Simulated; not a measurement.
The reference is IrO₂ in the rutile structure (space group P4_2/mnm, No. 136).

```yaml
crystal:
  lattice:
    - [4.48769, 0.00000, 0.00000]
    - [0.00000, 4.48769, 0.00000]
    - [0.00000, 0.00000, 3.16147]
  atoms:
    - { symbol: Ir, position: [0.00000, 0.00000, 0.00000] }
    - { symbol: Ir, position: [0.50000, 0.50000, 0.50000] }
    - { symbol: O, position: [0.30859, 0.30859, 0.00000] }
    - { symbol: O, position: [0.80859, 0.19141, 0.50000] }
    - { symbol: O, position: [0.19141, 0.80859, 0.50000] }
    - { symbol: O, position: [0.69141, 0.69141, 0.00000] }
```

Level of theory: r2SCAN (PAW; 500 eV plane waves; spin-orbit coupling left out).

Before the change:

```
Item                  Result
-------------------  -------
Lattice parameter a  4.488 Å
```

One thing is altered: Sn takes the place of Ir on all its sites, then cell and atoms are relaxed.

Question: How does this affect the valence-band top at Γ?

Answer: The valence-band top at Γ (three highest levels, from the VBM) comes out as 0.00, -0.77, -0.77 eV.

Question: Estimate the effect on the lattice parameter a.

Answer: The lattice parameter a grows by 0.272 Å, from 4.488 Å to 4.760 Å.

The levels and masses belong to the bands next to the band gap. Whether these cells are dynamically stable was not tested. No Hubbard U is applied, and correlation can decide whether such a compound is a metal. The final runs are not spin-polarised.
